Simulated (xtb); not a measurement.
xtb 6.7.1, GFN2-xTB: Mo(NtBu)2(NMe2)2 (C[N](C)[Mo](=[N]C(C)(C)C)(=[N]C(C)(C)C)[N](C)C), 47 atoms. The geometry is a generated start, not checked to be a minimum at this level.

| Property | Value |
|---|---|
| run flags | --grad |
| method | GFN2-xTB |
| --acc | 1 (default) |
| --etemp (K) | 300 (default) |
| basis functions | 104 |
| valence electrons | 104 |

Charge 0 and multiplicity 1 are set for this test and not shown to be the ground state.

One run each on 1 thread. Values of broydamp tried: 0.02, 0.05, 0.1, 0.2, 0.4 (default), 0.6, 0.8, 1.

**Question.** How does the count of SCC iterations change with broydamp, and where is it least?

**Answer.** Fewest SCC iterations, within one of each other: 0.2 with 15, 0.4 (default) with 16. The count rises to 23 at 0.02. All converge to one solution.

```tsv
broydamp	SCC iterations	end
0.02	23	same solution
0.05	20	same solution
0.1	17	same solution
0.2	15	same solution
0.4 (default)	16	same solution
0.6	17	same solution
0.8	18	same solution
1	19	same solution
```
